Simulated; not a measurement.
**MoSi2 under a change: Si → Pb**

The parent structure is MoSi₂ (space group I4/mmm, No. 139; a = 3.2169 Å, c = 7.8730 Å).

The change: every Si is replaced by Pb, then cell and atoms are relaxed.

Calculations: PBE/PAW, no SOC. Settings: 18×18×18 k-points, 0.05 eV Fermi–Dirac smearing, for the changed cell.

The density rises by 6.26 g/cm³ to 12.46 g/cm³ and the lattice parameter a increases by 0.469 Å (3.217 Å → 3.686 Å). The c/a ratio grows by 0.268 (2.447 → 2.715) and the band gap remains zero.

Final structure:

```
MoPb2
1.0
   -1.84304     1.84304     5.00460
    1.84304    -1.84304     5.00460
    1.84304     1.84304    -5.00460
Mo Pb
1 2
Direct
  0.00000   0.00000   0.00000
  0.34724   0.34724   0.00000
  0.65276   0.65276   0.00000
```

Whether these cells are dynamically stable was not tested. As relaxed here, MoPb2 is a hypothetical phase, not in the database extracts checked. The final runs are not spin-polarised. MoPb2 has a high density of states at the Fermi level and may be magnetic at this level.
